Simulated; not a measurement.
BeTe: energy against volume

BeTe (zinc blende, F-43m, 22.707 Å³/atom at rest, cube axes along x, y and z) under an equal strain ε along all three axes. PBE in a plane-wave DFT program (PAW, default set), 420 eV, 10×10×10 Γ-centred mesh, Fermi-Dirac smearing 0.05 eV; ions are relaxed within the symmetry of each cell.

Here V stands for volume and E for E less E0.

```
volume (Å³/atom)  E less E0 (meV/atom)  pressure (GPa)
----------------  --------------------  --------------
20.724                               ?               ?
21.372                           15.37            3.87
21.701                            8.53            2.81
22.033                            3.75            1.82
22.369                            0.93            0.88
22.707                            0.00            0.01
23.050                            0.87           -0.81
23.395                            3.46           -1.58
23.745                            7.70           -2.30
24.097                           13.51           -2.97
```

**Question.** Using the third-order Birch-Murnaghan form, a cubic in V^(-2/3), estimate the missing E at V = 20.724 from the other rows, showing the fit.

**Answer.** With u = V^(-2/3) - 0.1248, the rows have u = 0.0050484, 0.0037327, 0.0024382, 0.0011609, -0.0000922, -0.0013325, -0.0025493, -0.0037536, -0.0049353. Least squares gives E = 0.008 + 124.0·u + 578838·u² - 118948·u³. Residuals (row less fit): -0.001, 0.000, 0.000, -0.002, -0.001, -0.001, 0.004, -0.004, 0.001; standard error 0.003 (degrees of freedom: 5). Its minimum lies at u = -0.0001071, so V0 = (0.1246929)^(-3/2) = 22.71. There d²E/du² = 1158000 and d³E/du³ = -713700, so B0 = (4/9) × 22.71^(-7/3) × 1158000 × 0.160218 = 56.4 GPa (the last factor turns the table's units into GPa). At the withheld row, u = 0.0077412, so E = 0.008 + 124.0 × 0.0077412 + 578838 × 0.0077412² - 118948 × 0.0077412³ = 35.600 meV/atom. The calculation gives 35.62 meV/atom, 0.020 meV/atom above the prediction (0.1 % of the range of E in the table). The row lies outside the fitted rows, so this is an extrapolation. The fitted rows scatter only by rounding.

Other structures, which can take over under pressure, weren't tried. Rows are the converged runs of the series near zero and its far end; series whose fitted rows scatter by over a few per cent of the range, as at a crossing or softening among them, aren't shown in this form.
